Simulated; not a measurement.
**Cl on the 1x1 (01-12) surface of corundum (cut with top plane 2 O), one in a 1x1 cell, started at the site 'top Al'**

Host crystal: corundum, with a band gap (PBE, scalar-relativistic without spin-orbit coupling).

The numbers are results of PBE (plane waves to 420 eV, PAW), not measurements.

Model: 31-atom slab, 9.1 Å thick at the start under the adsorbate (thin: gaps and levels are the slab's own), 4x4x1 mesh, Fermi-Dirac 0.01 eV, dipole correction, 14 atoms held, the rest relaxed; no symmetry held; spin-polarised, ending with about 1.0 μB a cell; orders that need a larger cell were not tried, no spin-orbit, no U, no dispersion correction. At the end it is bonded to Al. In PBE it is, or lies within 0.03 eV of, the lowest of the starts that converged.

| Property | Result |
|---|---|
| adsorption energy against ½ Cl2(g) | 0.060 eV |
| gap of the slab on its k-mesh | 0.19 eV |
| highest filled level below the top vacuum level | 7.46 eV |
| change of the step from the bottom to the top vacuum level, against the clean slab | 1.16 eV |
| energy released by relaxation | 0.82 eV |
| height of the binding atom over the mean of the host atoms within 0.3 Å of the top one | 1.811 Å |
| magnetic moment of the cell | 1.00 μB |
| nearest host atoms of the binding atom | Al at 2.30 Å, O at 2.73 Å, O at 3.00 Å |
| largest move of a host atom | 0.26 Å |
| caution | the clean host was not checked against rearrangement in a larger or rattled cell |
| note | in the relaxation the adsorbate left its starting site by 1.4 Å |
| cost | very roughly 18 core-minutes |

A negative adsorption energy means that the adsorbate is more stable on the surface than in its reference.
